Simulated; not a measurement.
A geometry from early in the relaxation of the (321) surface of silicon in its 1x1 cell, relaxed from an ideal cut (the real face may reconstruct), outermost plane spacing 0.73 Å in the ideal cut.

```yaml
crystal:
  lattice:
    - [6.69935, 0.00000, 0.00000]
    - [-2.23312, 8.35556, 0.00000]
    - [0.00000, 0.00000, 27.00000]
  atoms:
    - { symbol: Si, position: [0.44622, 0.78484, 0.29675] }
    - { symbol: Si, position: [0.17956, 0.54940, 0.30273] }
    - { symbol: Si, position: [0.84665, 0.57389, 0.32370] }
    - { symbol: Si, position: [0.60742, 0.32386, 0.32587] }
    - { symbol: Si, position: [0.28373, 0.35400, 0.35049] }
    - { symbol: Si, position: [0.03495, 0.10484, 0.35198] }
    - { symbol: Si, position: [0.71395, 0.14018, 0.37722] }
    - { symbol: Si, position: [0.46405, 0.89000, 0.37813] }
    - { symbol: Si, position: [0.14326, 0.92762, 0.40506] }
    - { symbol: Si, position: [0.89222, 0.67913, 0.40493] }
    - { symbol: Si, position: [0.57165, 0.71363, 0.43253] }
    - { symbol: Si, position: [0.32018, 0.46486, 0.43197] }
    - { symbol: Si, position: [0.99889, 0.50002, 0.45914] }
    - { symbol: Si, position: [0.74966, 0.24984, 0.45885] }
    - { symbol: Si, position: [0.42820, 0.28575, 0.48599] }
    - { symbol: Si, position: [0.17870, 0.03565, 0.48659] }
    - { symbol: Si, position: [0.85701, 0.07149, 0.51341] }
    - { symbol: Si, position: [0.60752, 0.82139, 0.51401] }
    - { symbol: Si, position: [0.28605, 0.85730, 0.54115] }
    - { symbol: Si, position: [0.03683, 0.60712, 0.54086] }
    - { symbol: Si, position: [0.71554, 0.64228, 0.56803] }
    - { symbol: Si, position: [0.46406, 0.39351, 0.56747] }
    - { symbol: Si, position: [0.14349, 0.42801, 0.59507] }
    - { symbol: Si, position: [0.89245, 0.17952, 0.59494] }
    - { symbol: Si, position: [0.57166, 0.21715, 0.62187] }
    - { symbol: Si, position: [0.32176, 0.96696, 0.62278] }
    - { symbol: Si, position: [0.00076, 0.00231, 0.64802] }
    - { symbol: Si, position: [0.75199, 0.75314, 0.64951] }
    - { symbol: Si, position: [0.42830, 0.78328, 0.67413] }
    - { symbol: Si, position: [0.18907, 0.53326, 0.67630] }
    - { symbol: Si, position: [0.85615, 0.55775, 0.69727] }
    - { symbol: Si, position: [0.58949, 0.32230, 0.70325] }
```

Slab: 32 atoms, 11.0 Å thick at the start; k 4x3x1, smearing 0.025 eV, dipole-corrected; one frame; held to the start's symmetry, so lower structures may exist; no spin (no spin-polarised run to compare, though such a face may carry moments), no spin-orbit, no U.

Problem. Which of the free atoms feel forces over three tenths of the largest in PBE, and what are they?

Solution. 

```
atom  Fx (eV/Å)     Fy     Fz
----  ---------  -----  -----
Si2        0.04   0.70   1.04
Si31      -0.04  -0.70  -1.04
Si1        0.51  -0.39  -0.27
Si32      -0.51   0.39   0.27
Si3       -0.57  -0.01  -0.35
Si30       0.57   0.01   0.35
Si5       -0.03  -0.33  -0.47
Si28       0.03   0.33   0.47
Si4        0.16   0.16   0.38
Si29      -0.16  -0.16  -0.38
```
